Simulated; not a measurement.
Step 6 of the relaxation of Al on the Si site + 1 H in silicon, charge 0: positions (Å) and forces (eV/Å). Level of theory: PBE, PAW (plane waves to 420 eV). 2×2×2 shifted k-points, no spin polarisation. The relaxation began from host sites, with small random moves. Other starts of this defect can end lower.

```
65
Lattice="10.9400 0.0000 0.0000 0.0000 10.9400 0.0000 0.0000 0.0000 10.9400" Properties=species:S:1:pos:R:3:forces:R:3 pbc="T T T"
Al    -0.0349    -0.0210    -0.1163    0.1798    0.0985    0.1069
Si    -0.0505     2.7389     2.7977    0.0404    0.0153   -0.0491
Si     1.2959     1.2963     1.4942   -0.1201   -0.0989    0.1220
Si     1.3520     4.0957     4.1176    0.0408   -0.0040   -0.0095
Si     2.7436    -0.0474     2.7907   -0.0203    0.0537    0.0134
Si     2.8034     2.8058    -0.0733    0.3068    0.2759   -0.5308
Si     4.0958     1.3559     4.1168   -0.0139    0.0330   -0.0164
Si     4.1639     4.1647     1.3510   -0.0161   -0.0130    0.0220
Si    -0.0140    -0.0127     5.4965    0.0009   -0.0038   -0.0066
Si    -0.0352     2.7400     8.1890   -0.0054    0.0110   -0.0138
Si     1.3551     1.3581     6.8565    0.0191   -0.0131    0.0136
Si     1.2990     4.1124     9.5839    0.0143   -0.0245    0.0159
Si     2.7366    -0.0367     8.1906    0.0007    0.0177   -0.0223
Si     2.7157     2.7179     5.4786    0.0137    0.0100    0.0072
Si     4.1112     1.2957     9.5854   -0.0388    0.0333    0.0242
Si     4.0818     4.0840     6.8510   -0.0099    0.0021    0.0180
Si    -0.0296     5.4791     0.0384    0.0013   -0.0049    0.0077
Si    -0.0175     8.1883     2.7647   -0.0317    0.0065   -0.0207
Si     1.3581     6.8408     1.3844    0.0265    0.0060   -0.0078
Si     1.3476     9.5394     4.1407    0.0148    0.0106    0.0188
Si     2.7244     5.4583     2.7353    0.0049   -0.0036    0.0008
Si     2.7417     8.1784    -0.0017   -0.0127   -0.0166    0.0301
Si     4.0899     6.8186     4.1197   -0.0016    0.0008   -0.0121
Si     4.0886     9.5450     1.3844    0.0191   -0.0052   -0.0161
Si    -0.0018     5.4691     5.4714   -0.0093   -0.0075   -0.0093
Si     0.0035     8.1784     8.2042    0.0258    0.0053    0.0227
Si     1.3546     6.8080     6.8519    0.0170    0.0070   -0.0045
Si     1.4194     9.5065     9.5311   -0.0609   -0.0103   -0.0227
Si     2.7299     5.4516     8.2329   -0.0095   -0.0014   -0.0197
Si     2.7329     8.1844     5.5001    0.0006   -0.0063   -0.0013
Si     4.1086     6.8312     9.5814    0.0030    0.0027   -0.0102
Si     4.1199     9.5715     6.8313   -0.0146   -0.0101    0.0018
Si     5.4797    -0.0302     0.0405   -0.0165    0.0013   -0.0008
Si     5.4591     2.7263     2.7339   -0.0100    0.0068    0.0052
Si     6.8406     1.3597     1.3836    0.0080    0.0146   -0.0006
Si     6.8184     4.0924     4.1178   -0.0012    0.0016   -0.0018
Si     8.1859    -0.0195     2.7633   -0.0147    0.0024    0.0134
Si     8.1750     2.7434    -0.0036    0.0042    0.0014    0.0367
Si     9.5352     1.3465     4.1429   -0.0108   -0.0015    0.0256
Si     9.5451     4.0899     1.3835    0.0058   -0.0213    0.0010
Si     5.4665     0.0009     5.4719   -0.0099   -0.0062   -0.0087
Si     5.4460     2.7326     8.2340    0.0127   -0.0230   -0.0084
Si     6.8043     1.3577     6.8527   -0.0061    0.0262   -0.0131
Si     6.8276     4.1108     9.5817   -0.0032    0.0037   -0.0123
Si     8.1754     0.0067     8.2007    0.0050   -0.0089    0.0348
Si     8.1811     2.7348     5.5007    0.0007    0.0035   -0.0001
Si     9.5022     1.4240     9.5250   -0.0371   -0.0177   -0.0355
Si     9.5698     4.1222     6.8316   -0.0122   -0.0153   -0.0016
Si     5.5134     5.5162    -0.0114   -0.0006   -0.0009    0.0075
Si     5.4601     8.1916     2.7582   -0.0006    0.0010    0.0148
Si     6.8536     6.8548     1.3894   -0.0005   -0.0018   -0.0150
Si     6.8211     9.5663     4.1241    0.0190   -0.0058   -0.0145
Si     8.1923     5.4620     2.7572   -0.0037   -0.0005    0.0077
Si     8.2257     8.2254     0.0439   -0.0170    0.0165   -0.0125
Si     9.5648     6.8247     4.1225    0.0043    0.0093   -0.0074
Si     9.5806     9.5844     1.4289    0.0020   -0.0437    0.0019
Si     5.4574     5.4586     5.4933    0.0041   -0.0030   -0.0022
Si     5.4710     8.2058     8.2165   -0.0061    0.0024    0.0060
Si     6.8323     6.8331     6.8519   -0.0067   -0.0058   -0.0049
Si     6.8442     9.5634     9.5923    0.0222   -0.0086   -0.0004
Si     8.2038     5.4724     8.2180    0.0101   -0.0004    0.0060
Si     8.1986     8.1993     5.4843   -0.0040    0.0069    0.0066
Si     9.5625     6.8472     9.5937   -0.0100   -0.0188   -0.0079
Si     9.5612     9.5612     6.8634   -0.0102    0.0060   -0.0101
H      2.4538     2.4950     1.4465   -0.2818   -0.2867    0.3373
```

The cell's energy here lies 0.081 eV above the relaxed end, reached after 10 steps.
